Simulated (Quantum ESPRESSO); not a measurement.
## Sensitivity of a calculation on BiPt (P6_3/mmc, 4 atoms in the cell) to its settings

```
BiPt
1.0
    3.84263     0.00000     0.00000
   -1.92132     3.32782     0.00000
    0.00000     0.00000     7.48304
Bi Pt
2 2
Direct
  0.00000   0.00000   0.00000
  0.00000   0.00000   0.50000
  0.33333   0.66667   0.25000
  0.66667   0.33333   0.75000
```

Base run A: Quantum ESPRESSO with LDA (PW92), PseudoDojo standard norm-conserving (LDA) pseudopotentials, self-consistent single point.

Its settings: ecutwfc = 85 Ry; occupations = smearing; smearing = fermi-dirac; degauss = 0.0099958 Ry; potentials = {Bi: Bi.upf, Pt: Pt.upf}; K_POINTS = automatic 7 7 3 0 0 0; conv_thr = 1e-10 Ry; mixing_beta = 0.7.

The starting cell comes from a database of computed structures (which also holds hypothetical and non-ambient phases and stackings), without a prior relaxation at this level. Spin polarisation is off. In the base run, with a pressure of about -8 GPa the cell is away from its equilibrium volume at this level.

ΔF is the free energy per atom less that of run A. A dash stands where there is no value to compare (another energy zero or no entropy term, no result, no spin, no clean gap, or a mesh too coarse for one). Absolute energies have different zeros for different potentials, functionals, Hubbard and dispersion terms and are not compared across them.

```csv
run,change,ΔF (meV/atom),pressure (GPa),k-points,valence electrons
A,base,0.00,-8.02,16,66
B,lattice scaled by 1.015,65.9,-11.15,16,66
C,conv_thr: 1e-10 Ry → 7.3e-06 Ry,0.01,-7.95,16,66
D,input_dft: default → pz; potentials: PseudoDojo fully relativistic norm-conserving (PBE) [LDA (PZ)],–,-8.61,16,66
E,degauss: 0.0099958 Ry → 0.02205 Ry; K_POINTS: automatic 7 7 3 0 0 0 → automatic 8 8 4 0 0 0,-54.7,-7.43,30,66
F,ecutrho: default → 680 Ry,0.00,-8.02,16,66
G,smearing: fermi-dirac → methfessel-paxton; degauss: 0.0099958 Ry → 0.0147 Ry,12.5,-8.07,16,66
H,K_POINTS: automatic 7 7 3 0 0 0 → automatic 6 6 3 0 0 0,-3.6,-7.93,14,66
I,mixing_ndim: default → 2,0.00,-8.02,16,66
J,diagonalization: default → rmm-paro,0.00,-8.02,16,66
K,conv_thr: 1e-10 Ry → 1e-05 Ry,0.01,-7.95,16,66
L,"ecutwfc: 85 Ry → 40 Ry; pseudopotentials: {Bi: Bi.upf, Pt: Pt.upf} → {Bi: Bi_pbe_v1.uspp.F.UPF, Pt: pt_pbe_v1.4.uspp.F.UPF}; ecutrho: default → 320 Ry; input_dft: default → rvv10 [rVV10]",–,1.13,16,62
```

Run E against A: The free energy goes down by 54.7 meV/atom and the pressure goes from -8.02 to -7.43 GPa.

Run D against A: The pressure goes from -8.02 to -8.61 GPa.

Run B against A: The free energy rises by 65.9 meV/atom and the pressure goes from -8.02 to -11.15 GPa.
